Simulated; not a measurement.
Input and output of a self-consistent single point for WSi2 (P1, 3 atoms in the cell) (unnamed code).

Level of theory: PBE (plane waves, PAW; the unnamed code).

```
WSi2
1.0
   -1.60500     1.60500     3.91500
    1.60500    -1.60500     3.91500
    1.60500     1.60500    -3.91500
Si W
2 1
Direct
  0.66829   0.68369   0.03630
  0.32939   0.30651   0.94111
  0.00232   0.00981   0.02260
```

Reference input (self-consistent single point, DFT, PBE, plane waves, default PAW files): basis.ecutwfc = 420 eV; kpoints.mp_grid.grid = 8 8 10; hamiltonian.xc = pbe; hamiltonian.pseudopotentials = {kind: paw} (the program's default PAW files); scf.occupations.method = methfessel_paxton; scf.occupations.width = 0.1 eV. This run's input differs from it in these lines:

Unnamed-code input:
```diff
@@ -11,3 +11,3 @@
 basis:
-  ecutwfc: 420.0
+  ecutwfc: 250.0
 kpoints:
```

Output (repeated stretches shortened):

```
SCF iter   1: F=—  HF=-11656.408152 eV  |F-HF|=—  |Δ(HF+E_count)|=         —  Δρ=1.33e-2  dr2=2.63e-2  ethr=1.77e-3  ⟨swp⟩=5.0  Hψ=27206  notcnv=0
all-band conjugate gradients solve this SCF's bands
preconditioner: auto → Kerker (q_TF=auto, 2.466 Å⁻¹)
SCF iter   2: F=—  HF=-11656.402299 eV  |F-HF|=—  |Δ(HF+E_count)|=   5.85e-3  S|Δr|=    0.00e0  Δρ=7.03e-3  dr2=6.35e-3  ethr=1.20e-4  ⟨swp⟩=1.1  Hψ=7825  notcnv=0
SCF iter   3: F=—  HF=-11656.400536 eV  |F-HF|=—  |Δ(HF+E_count)|=   1.76e-3  S|Δr|=    0.00e0  Δρ=7.98e-4  dr2=1.23e-4  ethr=2.89e-5  ⟨swp⟩=2.1  Hψ=6270  notcnv=0
SCF iter   4: F=—  HF=-11656.400520 eV  |F-HF|=—  |Δ(HF+E_count)|=   1.62e-5  S|Δr|=    0.00e0  Δρ=1.47e-4  dr2=8.42e-6  ethr=5.58e-7  ⟨swp⟩=2.9  Hψ=8847  notcnv=0
SCF iter   5: F=—  HF=-11656.400429 eV  |F-HF|=—  |Δ(HF+E_count)|=   9.11e-5  S|Δr|=    0.00e0  Δρ=2.47e-5  dr2=4.30e-7  ethr=3.83e-8  ⟨swp⟩=2.3  Hψ=7430  notcnv=0
SCF iter   6: F=-11656.400429 eV  HF=-11656.400429 eV  |F-HF|=3.34e-9  |Δ(HF+E_count)|=   7.89e-8  S|Δr|=    0.00e0  Δρ=4.24e-6  dr2=7.92e-9  ethr=4.55e-10  ⟨swp⟩=4.5  Hψ=16988  notcnv=0
SCF 1 converged in 6 iterations: F = -11656.400429 eV  dr2 = 7.92e-9
Stability not checked (fill_not_monotonic)
Free energy (F): -11656.400429 eV
Internal energy: -11656.400440 eV  (E = F + TS)
E sigma→0 (E₀):  -11656.400431 eV
Entropy (-TS):   0.000011 eV (0.004 meV/atom)
Fermi energy:    16.671985 eV
--- Forces (eV/Å), atoms counted from 1 ---
  atom   1  Si    -0.65270010    -0.27317962     1.22828576
  atom   2  Si     1.87433420     0.94644482    -2.42395724
  atom   3  W     -1.22164368    -0.67327102     1.19567929
--- Stress (GPa, compression-positive) ---
        9.050790       2.722387      -3.833714
        2.722387      10.607307      -1.889699
       -3.833714      -1.889699      11.902854
  P = ⅓ Tr σ = 10.5203 GPa (105.203 kbar)
  The stress holds the Pulay correction. Without it, at fixed plane waves, as pw.x and ABINIT print it: P = -6.6357 GPa
```

The run converged in 6 iterations. Against the reference run the free energy goes up by 220 meV/atom, the pressure goes from 9.69 to 10.52 GPa and the largest force goes from 3.247 to 3.207 eV/Å.

The starting cell has typed, rounded lattice constants, without a prior relaxation at this level. Its atoms were displaced at random from the sites of space group no. 139. Spin polarisation is off. Forces in this geometry exceed 1 eV/Å. The unnamed code's pressure includes its estimate of the finite-basis (Pulay) stress. Without the estimate this run gives -6.64 GPa. The cutoff lies below the one recommended for these files.
